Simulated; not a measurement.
A self-consistent single point of ZrC (I4mm, 2 atoms in the cell) with the unnamed code.

Method of the run: PBE (plane waves, PAW; the unnamed code).

```
CELL_PARAMETERS angstrom
      0.00000     2.35705     2.35705
      2.35705     0.00000     2.35705
      2.35705     2.35705     0.00000
ATOMIC_POSITIONS crystal
  Zr 0.01061 0.01061 0.98939
  C  0.50000 0.50000 0.50000
```

Reference input (self-consistent single point, DFT, PBE, plane waves, default PAW files): basis.ecutwfc = 420 eV; kpoints.mp_grid.grid = 12 12 12; hamiltonian.xc = pbe; hamiltonian.pseudopotentials = {kind: paw} (the program's default PAW files); scf.occupations.method = fermi_dirac; scf.occupations.width = 0.1 eV. This run's input differs from it in these lines:

Unnamed-code input:
```diff
@@ -13,3 +13,3 @@
   mp_grid:
-    grid: [12, 12, 12]
+    grid: [23, 23, 23]
 hamiltonian:
@@ -20,4 +20,3 @@
   occupations:
-    method: fermi_dirac
-    width: 0.1
+    method: tetrahedron
 output:
```

Output (repeated stretches shortened):

```
SCF iter   1: F=—  HF=-4436.487669 eV  |F-HF|=—  |Δ(HF+E_count)|=         —  Δρ=1.61e-3  dr2=7.07e-4  ethr=1.77e-3  ⟨swp⟩=5.6  Hψ=57248  notcnv=0
all-band conjugate gradients solve this SCF's bands
preconditioner: auto → none
SCF iter   2: F=—  HF=-4436.487230 eV  |F-HF|=—  |Δ(HF+E_count)|=   4.39e-4  Δρ=6.12e-4  dr2=3.41e-5  ethr=4.42e-6  ⟨swp⟩=2.4  Hψ=28419  notcnv=0  defer=4
SCF iter   3: F=—  HF=-4436.487254 eV  |F-HF|=—  |Δ(HF+E_count)|=   2.37e-5  Δρ=2.51e-4  dr2=5.88e-6  ethr=2.13e-7  ⟨swp⟩=2.2  Hψ=20776  notcnv=0  defer=4
SCF iter   4: F=-4436.487260 eV  HF=-4436.487260 eV  |F-HF|=1.16e-8  |Δ(HF+E_count)|=   6.11e-6  Δρ=1.02e-5  dr2=1.22e-8  ethr=6.25e-10  ⟨swp⟩=3.6  Hψ=49398  notcnv=0
the band table was not solved further: it holds the bands as the self-consistency loop left them (on a frozen-density pass, as that pass's own solve left …
SCF 1 converged in 4 iterations: F = -4436.487260 eV  dr2 = 1.22e-8
Stability not checked (fill_not_monotonic)
Free energy (F): -4436.487260 eV
Internal energy: -4436.487258 eV  (E = F + TS)
E sigma→0 (E₀):  -4436.487260 eV
Entropy (-TS):   -0.000001 eV (-0.001 meV/atom)
Fermi energy:    14.754788 eV
--- Forces (eV/Å), atoms counted from 1 ---
  atom   1  Zr     0.00000000     0.00000000    -0.32499697
  atom   2  C      0.00000000     0.00000000     0.32506515
--- Stress (GPa, compression-positive) ---
       -0.796931       0.000000       0.000000
        0.000000      -0.796931       0.000000
        0.000000       0.000000      -0.131417
  P = ⅓ Tr σ = -0.5751 GPa (-5.751 kbar)
  The stress holds the Pulay correction. Without it, at fixed plane waves, as pw.x and ABINIT print it: P = -0.7738 GPa
```

The run converged in 4 iterations. Against the reference run the free energy rises by 2.3 meV/atom, the pressure hardly changes (-0.54 to -0.58 GPa) and the largest force hardly changes (0.333 to 0.325 eV/Å). The rise comes from the reference's Fermi–Dirac smearing, whose entropy term lowers its free energy: extrapolated to zero smearing, the energies are -4436.4867 eV (reference) and -4436.4873 eV (this run) per cell. With tetrahedron occupations in a metal, the forces and stress need not agree exactly with the energy.

The starting cell has typed, rounded lattice constants, without a prior relaxation at this level. Its lattice was rescaled by up to half a per cent. One atom was moved a little off its site on purpose. The unnamed code's pressure includes its estimate of the finite-basis (Pulay) stress.
